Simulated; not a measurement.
A computed series for FeHO2: pressure series

The parent structure is FeHO2 (space group Pmn2_1, No. 31; a = 2.774 Å, b = 4.205 Å, c = 4.686 Å; ferromagnetic with low-spin iron, about 1 μB per Fe; a cell from a computed database, its experimental status unchecked).

Cell and atoms are relaxed at each pressure.

Calculations: PBEsol (PAW, without spin-orbit coupling).

Two rows of this table had their results exchanged by mistake.

```
pressure          volume per atom (Å³)  shortest distance (Å)  band gap
----------------  --------------------  ---------------------  --------
pressure −1 GPa                   6.55                  1.106      zero
pressure 0.3 GPa                  6.82                  1.071      zero
pressure 0.7 GPa                  6.81                  1.071      zero
pressure 1.5 GPa                  6.79                  1.076      zero
pressure 3 GPa                    6.74                  1.080      zero
pressure 5 GPa                    6.68                  1.087      zero
pressure 7.5 GPa                  6.62                  1.096      zero
pressure 10 GPa                   6.86                  1.068      zero
```

Q: Which two?

A: The rows for pressure −1 GPa and pressure 10 GPa: the volume has to fall steadily with pressure, so 6.86 Å³ belongs to pressure −1 GPa and 6.55 Å³ to pressure 10 GPa.

Load acts through the strain it causes; cell and atoms are relaxed under it. No phonon test of stability was made. No other phases were tried under pressure. No Hubbard U is applied and the magnetic state is the run's own (FeHO2 ferromagnetic, low-spin). Real FeHO2 of this structure (ε-FeOOH) is a high-spin antiferromagnetic insulator at these pressures, with a clearly larger volume, so the volumes and zero gaps here belong to the low-spin state only.
